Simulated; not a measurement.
```
CELL_PARAMETERS angstrom
     -5.43385     0.00000    -5.03149
      5.42372     0.00000    -5.02086
     -0.00506    -6.26487    -5.02617
ATOMIC_POSITIONS crystal
  Al 0.14741 0.73051 0.12887
  Al 0.65107 0.23690 0.11925
  Al 0.10728 0.52021 0.87386
  Al 0.60614 0.01908 0.87614
  Al 0.97519 0.89433 0.62667
  Al 0.48022 0.39715 0.62380
  Mg 0.27303 0.35851 0.37500
  Al 0.77455 0.85665 0.37500
  Al 0.52344 0.60343 0.87681
  Al 0.02525 0.10524 0.87319
  Al 0.22686 0.14601 0.12333
  Al 0.72903 0.64595 0.12620
  Al 0.35340 0.77478 0.37500
  Si 0.85367 0.26750 0.37500
  Al 0.39532 0.98116 0.63075
  Al 0.90128 0.48438 0.62113
  N  0.45819 0.04530 0.12280
  N  0.95226 0.52282 0.14026
  N  0.91772 0.33135 0.87172
  N  0.41444 0.82807 0.87828
  N  0.78595 0.70385 0.62558
  N  0.29282 0.19829 0.64007
  N  0.58124 0.66805 0.37500
  N  0.05551 0.15759 0.37500
  N  0.20599 0.79310 0.62720
  N  0.71751 0.28808 0.60974
  N  0.15980 0.59907 0.37500
  N  0.67104 0.09145 0.37500
  N  0.03653 0.95442 0.12442
  N  0.55790 0.46337 0.10993
  N  0.33312 0.41485 0.87471
  N  0.83283 0.91455 0.87529
```

Methods: PBE (plane waves to 420 eV, PAW); HSE06 (plane waves to 420 eV, PAW). Geometries and values that name no level are of the first. Spin–orbit coupling is left out; PBE gaps are too small against experiment. Its k-point mesh 4×4×4, Fermi–Dirac width 0.01 eV. HSE06 ran on meshes of its own (3×3×3); its edges and gaps are taken over the mesh and over extra points off it, mostly where PBE has its edges.

Give the composition and order of this alloy cell, and its volume, bond lengths and gap.

A 32-atom cell of (Mg,Al)(Si,Al)N2 started in the beta-NaFeO2 type (Pna2_1) structure, site fractions Mg 0.125, Al 0.875, Si 0.125, Al 0.875, short-range order -0.14 in the first shell of the mixed sites (0 is random, a negative value favours unlike neighbours), space group Cm at the end.
- volume per atom: 10.68 Å³
- Al–N bonds: 1.908 Å on average, from 1.843 to 1.970 (56)
- Mg–N bonds: 2.046 Å on average, from 2.023 to 2.105 (4)
- N–Si bonds: 1.790 Å on average, from 1.755 to 1.803 (4)
- PBE gap over the mesh and a search of the zone: 3.94 eV
- HSE06 gap (3×3×3 mesh): 5.29 eV
